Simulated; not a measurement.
Terminations of the (001) surface of zinc-blende InAs, measured from the surface 'β2(2x4): two As dimers on top, one in the trench'. Atoms come from or go to: As: rhombohedral As, H: ½ H2(g), In: tetragonal indium. ΔE is the energy of forming the row's surface from that one (negative: energy is released). With In and As both taken from the pure elements, which is not an equilibrium with InAs, rows that add In and As together also gain the heat of forming bulk InAs, and rows that remove both lose it, so ΔE alone does not rank the terminations by stability; the vacuum level's shift is aligned on the shared bottom. No zero-point or thermal terms. These are constructed structures in small cells; real faces may alloy, dewet or reconstruct in larger ones, and not all known structures of the face are among them. Slabs of about 14 Å, Fermi-Dirac smearing of 0.025 eV. Bottom of the slabs: anion dimers, one H a dimer. Relaxed from the named starts with such symmetry as they have, on meshes of like density; energies extrapolated to zero smearing; spin only where a row says so; no spin-orbit coupling, no U. Brackets mark spin-polarised runs, whose order is one that fits the cell. A dash marks a value that is undefined for that row (no clear gap, or no work function of a gapped slab) or was not read reliably on its mesh.

Calculation: PBE (plane waves to 420 eV, PAW).

```tsv
surface	atoms added per 1x1	ΔE per 1x1 (eV)	slab gap (eV)	shift of the vacuum level (eV)	work function (eV)
β2(2x4): two As dimers on top, one in the trench	none	0.00	–	0.00	–
c(4x4): three mixed In-As ad-dimers on a full As plane (2 In–In bonds formed)	+0.875 As, +0.625 In	-0.34	0.37	-0.36	–
(2x2) full plane of buckled As dimers (like top atoms buckled by 0.8 Å)	+0.5 As, +0.25 In	-0.02	–	0.03	–
β2(4x2): two In dimers on top, one in the trench	-0.75 As, -0.25 In	0.37	–	-0.52	–
(2x4) single As dimer on a full In plane	-0.25 As, +0.25 In	___	–	-0.48	–
α(2x4): two As dimers and two In-In bonds	+0.25 In	0.00	–	-0.16	–
β(2x4): three As dimers	+0.25 As, +0.25 In	-0.08	–	0.14	4.99
(2x2) As dimers with two H each	+0.5 As, +1 H, +0.25 In	0.06	–	-1.40	3.10
(2x2) As dimers with one H each	+0.5 As, +0.5 H, +0.25 In	-0.29	–	-0.20	–
```

Problem. What belongs in the gaps?

Solution. 
- (2x4) single As dimer on a full In plane, ΔE per 1x1 (eV): 0.05
